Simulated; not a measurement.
Strongest site found for Cl on several surfaces, against ½ Cl2(g).

Host crystals: corundum, with a band gap; monoclinic HfO2, with a band gap (PBE, scalar-relativistic without spin-orbit coupling).

All values below come from PBE (plane waves to 420 eV, PAW).

Counted are starts at which the adsorbate stayed whole and on top. Thin slabs; no dispersion, zero-point or thermal terms; negative values mean binding.

```json
[
 {"surface, area an adsorbate": "bcc W (110), 29 Å²", "bonded to": "3 W", "E_ads (eV)": "-2.62", "shortest bond to the host (Å)": "2.48"},
 {"surface, area an adsorbate": "corundum (0001) (Al on top), 20 Å²", "bonded to": "Al", "E_ads (eV)": "-0.30", "shortest bond to the host (Å)": "2.13"},
 {"surface, area an adsorbate": "fcc Ir (111), 6 Å²", "bonded to": "Ir", "E_ads (eV)": "(withheld)", "shortest bond to the host (Å)": "2.27"},
 {"surface, area an adsorbate": "fcc Rh (111), 13 Å²", "bonded to": "3 Rh", "E_ads (eV)": "-1.17", "shortest bond to the host (Å)": "2.37"},
 {"surface, area an adsorbate": "fcc Rh (111), 25 Å²", "bonded to": "3 Rh", "E_ads (eV)": "(withheld)", "shortest bond to the host (Å)": "(withheld)"},
 {"surface, area an adsorbate": "fcc Rh (111), 6 Å²", "bonded to": "Rh", "E_ads (eV)": "-0.32", "shortest bond to the host (Å)": "2.27"},
 {"surface, area an adsorbate": "fcc Ir (111), 13 Å²", "bonded to": "Ir", "E_ads (eV)": "-0.96", "shortest bond to the host (Å)": "2.31"},
 {"surface, area an adsorbate": "fcc Au (111), 7 Å²", "bonded to": "Au", "E_ads (eV)": "0.03", "shortest bond to the host (Å)": "2.46"},
 {"surface, area an adsorbate": "monoclinic HfO2 (100) (2 O on top), 28 Å²", "bonded to": "Hf", "E_ads (eV)": "(withheld)", "shortest bond to the host (Å)": "2.42"}
]
```

Q: What belongs in the gaps?

A: 
- fcc Ir (111), 6 Å², E_ads (eV): -0.43
- fcc Rh (111), 25 Å², E_ads (eV): -1.96
- fcc Rh (111), 25 Å², shortest bond to the host (Å): 2.44
- monoclinic HfO2 (100) (2 O on top), 28 Å², E_ads (eV): -0.01
